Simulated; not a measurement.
Start from Ag$_{2}$O (space group Pn-3m, No. 224; a = 4.8124 Å). Axes: x, y, z lie along the cube axes.

Structures relaxed with PBE, without spin-orbit coupling.

Base:

Simulated powder pattern, Cu Kα, λ = 1.54184 Å (kinematic, ideal powder, no thermal factors, no anomalous dispersion; the 14 strongest lines at most, above 2 %, up to 2θ = 90°):

```json
[
 {"2θ (°)": "32.22", "I/Imax (%)": "100", "hkl": "(111)"},
 {"2θ (°)": "37.37", "I/Imax (%)": "43", "hkl": "(200)"},
 {"2θ (°)": "53.89", "I/Imax (%)": "37", "hkl": "(220)"},
 {"2θ (°)": "64.19", "I/Imax (%)": "38", "hkl": "(311)"},
 {"2θ (°)": "67.41", "I/Imax (%)": "9.6", "hkl": "(222)"},
 {"2θ (°)": "79.70", "I/Imax (%)": "5.6", "hkl": "(400)"},
 {"2θ (°)": "88.58", "I/Imax (%)": "16", "hkl": "(331)"}
]
```

Perturbation: biaxial strain −1.00 %, plane normal [111], relaxed out of plane (Cartesian); in-plane vectors clamped, the third vector and the atoms free.

### Question
How do the reflections move or split?

### Answer

Simulated powder pattern, Cu Kα, λ = 1.54184 Å (kinematic, ideal powder, no thermal factors, no anomalous dispersion; the 14 strongest lines at most, above 2 %, up to 2θ = 90°):

| 2θ (°) | I/Imax (%) | hkl |
|---|---|---|
| 31.60 | 35 | (111) |
| 32.45 | 100 | (1 1 -1) |
| 37.40 | 58 | (200) |
| 53.36 | 26 | (220) |
| 54.47 | 24 | (2 0 -2) |
| 63.35 | 14 | (311) |
| 64.35 | 25 | (3 1 -1) |
| 64.85 | 12 | (1 1 -3) |
| 65.98 | 3.5 | (222) |
| 67.94 | 9.5 | (2 2 -2) |
| 79.75 | 7.5 | (400) |
| 86.95 | 5.4 | (331) |
| 88.30 | 5.5 | (3 3 -1) |
| 89.66 | 10 | (3 1 -3) |

The indices refer to the base's conventional cell; one index is shown for lines that coincide. The space group is now R-3m (No. 166).

Whether these cells are dynamically stable was not tested. No Hubbard U is applied, and correlation can decide whether such a compound is a metal. The final runs are not spin-polarised.
